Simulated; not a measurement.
# HfO2 under a change: uniaxial stress, 1 GPa compression along x

Start from HfO2 in the fluorite structure (space group Fm-3m, No. 225; a = 5.059 Å). Axes: x, y, z lie along the cube axes.

Modification: uniaxial stress, 1 GPa compression along x; all other stress components relax to zero.

The values are results of r2SCAN, no SOC, earlier PAW set, not measurements. k-mesh 11×11×11 (Γ-centred); smearing 0.05 eV (Fermi–Dirac).

```csv
quantity,base,changed,shift
volume per atom,10.79 Å³,10.78 Å³,-0.01 Å³
shortest interatomic distance,219.1 pm,219.0 pm,-0.1 pm
energy relative to the base (free energy F),0 meV/atom,+0.1 meV/atom,+0.1 meV/atom
band gap,4.30 eV,4.29 eV,-0.01 eV
gap character,direct at X,direct at M,–
hole mass,"0.28 mₑ along k, 2.9 mₑ across (at X)","0.28 mₑ along k, 2.9 mₑ across (at M)",–
"strain response (xx, yy, zz)",–,"(−0.18, +0.03, +0.03) %",–
```

Final structure:

```yaml
crystal:
  lattice:
    - [0.00000, 2.53012, 2.53012]
    - [2.52498, 0.00000, 2.53012]
    - [2.52498, 2.53012, 0.00000]
  atoms:
    - { symbol: Hf, position: [0.00000, 0.00000, 0.00000] }
    - { symbol: O, position: [0.25000, 0.25000, 0.25000] }
    - { symbol: O, position: [0.75000, 0.75000, 0.75000] }
```

With Hf present, leaving out spin-orbit coupling can change the band edges. Effective masses come from finite differences of ±0.01 Å⁻¹. Along k means along the line from Γ to the band edge. Beyond what the load breaks, stability against distortions was not tested. This is not the structure that HfO2 has at room temperature and ambient pressure. Labels are those of the standard path for the cell's own space group: M of the compressed cell is the cubic cell's X point along x.
